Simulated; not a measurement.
This concerns the energy of one form of Si3N4 over another. The value is E(A) − E(B), in meV per atom.

A: Si3N4 (Fd-3m), 14 atoms in the cell; the spinel (γ) form, known from high-pressure synthesis, k-point mesh 8×8×8 on the run's own vectors.
```yaml
crystal:
  lattice:
    - [0.00000, 3.89428, 3.89428]
    - [3.89428, 0.00000, 3.89428]
    - [3.89428, 3.89428, 0.00000]
  atoms:
    - { symbol: Si, position: [0.12500, 0.12500, 0.12500] }
    - { symbol: Si, position: [0.12500, 0.62500, 0.12500] }
    - { symbol: Si, position: [0.12500, 0.12500, 0.62500] }
    - { symbol: Si, position: [0.62500, 0.12500, 0.12500] }
    - { symbol: Si, position: [0.75000, 0.75000, 0.75000] }
    - { symbol: Si, position: [0.50000, 0.50000, 0.50000] }
    - { symbol: N, position: [0.36754, 0.36754, 0.36754] }
    - { symbol: N, position: [0.36754, 0.89738, 0.36754] }
    - { symbol: N, position: [0.36754, 0.36754, 0.89738] }
    - { symbol: N, position: [0.89738, 0.36754, 0.36754] }
    - { symbol: N, position: [0.88246, 0.88246, 0.88246] }
    - { symbol: N, position: [0.88246, 0.35262, 0.88246] }
    - { symbol: N, position: [0.88246, 0.88246, 0.35262] }
    - { symbol: N, position: [0.35262, 0.88246, 0.88246] }
```

B: Si3N4 (P6₃/m), 14 atoms in the cell, k-point mesh 12×6×6 on the run's own vectors.
```
N4Si3
1.0
    0.00000     0.00000     2.92624
    7.66222     0.00000     0.00000
   -3.83111     6.63568     0.00000
Si N
6 8
Direct
  0.75000   0.23103   0.82493
  0.25000   0.76897   0.17507
  0.25000   0.40609   0.23103
  0.75000   0.59391   0.76897
  0.75000   0.17507   0.40609
  0.25000   0.82493   0.59391
  0.75000   0.33333   0.66667
  0.25000   0.66667   0.33333
  0.75000   0.96912   0.67001
  0.25000   0.03088   0.32999
  0.25000   0.29912   0.96912
  0.75000   0.70088   0.03088
  0.75000   0.32999   0.29912
  0.25000   0.67001   0.70088
```

Computed with an electronic-structure code (plane waves, PAW), its PAW set soft_1, cutoff 420 eV. The structures are at rest with PBE; other levels are single points on them. HSE06 runs on coarser k-point meshes, mended by the PBE difference between the two meshes. Neutral cells; Fermi-Dirac smearing of at most 0.05 eV in the solids, energies taken to zero width. The lattices are those relaxed with PBE, so at other levels the solids can be strained, which adds to the spread. A dispersion term (D3(BJ), or D4 for r2SCAN) was computed beside these levels and is taken off wherever the name lacks it. Static lattices, no vibrational contributions. Cells are local rest points, mostly with their start's symmetry. No phonons were computed.

Task: Give the value at the level PBE.

Result: 144 meV/atom for A less B, so Si3N4 (P6₃/m) (B) lies lower.

Task: How does the value move with the functional?

Result: 
```json
[
 {"Method": "HSE06", "value (meV/atom)": "141", "less PBE": "-3"}
]
```

The levels shown span 3 meV/atom, from HSE06 (141) to PBE (144).

The program is a quantum-chemistry and plane-wave code.
